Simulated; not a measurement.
We consider 1T (CdI2-type) CaI2, described by PBE-D4 (plane waves, PAW).

Settings: plane-wave cutoff 500 eV, scalar-relativistic PAW data made under PBE.

Computed at the level's own relaxed cell.

### Question
Estimate the volume per atom, equilibrium lattice constant a and c axis length that the calculation returns.

### Answer

- volume per atom = 39.33 Å³/atom
- equilibrium lattice constant a = 4.435 Å
- c axis length = 6.927 Å

Spin–orbit coupling is not included.

Computed values are for the static lattice.
